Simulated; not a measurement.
Start of a relaxation of Pt 8H (hcchhhcc) (a stacking that need not occur in nature):

```yaml
crystal:
  lattice:
    - [2.80734, 0.00000, 0.00000]
    - [-1.40367, 2.43123, 0.00000]
    - [0.00000, 0.00000, 18.33748]
  atoms:
    - { symbol: Pt, position: [0.00000, 0.00000, 0.00000] }
    - { symbol: Pt, position: [0.66667, 0.33333, 0.12500] }
    - { symbol: Pt, position: [0.33333, 0.66667, 0.25000] }
    - { symbol: Pt, position: [0.00000, 0.00000, 0.37500] }
    - { symbol: Pt, position: [0.33333, 0.66667, 0.50000] }
    - { symbol: Pt, position: [0.00000, 0.00000, 0.62500] }
    - { symbol: Pt, position: [0.33333, 0.66667, 0.75000] }
    - { symbol: Pt, position: [0.66667, 0.33333, 0.87500] }
```

Calculation: PBE (plane waves to 420 eV, PAW). Spin–orbit coupling is left out. Its k-point mesh 21×21×3, Fermi–Dirac width 0.05 eV.

Held fixed: nothing of the cell; free forces relaxed under 0.01 eV/Å.

Question: What does it relax into, and how much energy is released?

Answer: The energy falls by 0.035 eV, and the end has space group P-6m2, which the start had and the run cannot lower.

```yaml
crystal:
  lattice:
    - [2.78549, 0.00000, 0.00000]
    - [-1.39274, 2.41230, 0.00000]
    - [0.00000, 0.00000, 18.68319]
  atoms:
    - { symbol: Pt, position: [0.00000, 0.00000, 0.00000] }
    - { symbol: Pt, position: [0.66667, 0.33333, 0.12503] }
    - { symbol: Pt, position: [0.33333, 0.66667, 0.24843] }
    - { symbol: Pt, position: [0.00000, 0.00000, 0.37349] }
    - { symbol: Pt, position: [0.33333, 0.66667, 0.50000] }
    - { symbol: Pt, position: [0.00000, 0.00000, 0.62651] }
    - { symbol: Pt, position: [0.33333, 0.66667, 0.75157] }
    - { symbol: Pt, position: [0.66667, 0.33333, 0.87497] }
```
